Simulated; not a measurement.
Results of LDA (PAW) for PrO₂ (Fm-3m, No. 225; start mp-1302).

Settings: plane-wave cutoff 520 eV, 18×18×18 k mesh, Fermi–Dirac smearing 0.05 eV, spin-polarised start, scalar-relativistic PAW data made under PBE.

Cell (relaxed with PBEsol):

```yaml
crystal:
  lattice:
    - [0.00000, 2.67757, 2.67757]
    - [2.67757, 0.00000, 2.67757]
    - [2.67757, 2.67757, 0.00000]
  atoms:
    - { symbol: Pr, position: [0.00000, 0.00000, 0.00000] }
    - { symbol: O, position: [0.25000, 0.25000, 0.25000] }
    - { symbol: O, position: [0.75000, 0.75000, 0.75000] }
```

Problem. Give the computed magnetic moment (largest site, within a sphere).

Solution. 
* **magnetic moment (largest site, within a sphere)**: 1.10 μB

Note: the magnetic order was assumed to be ferromagnetic (one Pr per cell), whereas real PrO₂ is antiferromagnetic at low temperature; the 4f shell is treated without U or exact exchange, so its levels and filling can be wrong; cell and atoms aren't relaxed at this level (pressure -4.6 GPa); functionals without U or exact exchange can leave correlated insulators metallic, so the missing gap need not be real.

Moments are spin moments.

Spin–orbit coupling is not included.

Static lattice: no zero-point or thermal effects.

A start named mp-… is a Materials Project structure, which can be a computed phase never made.
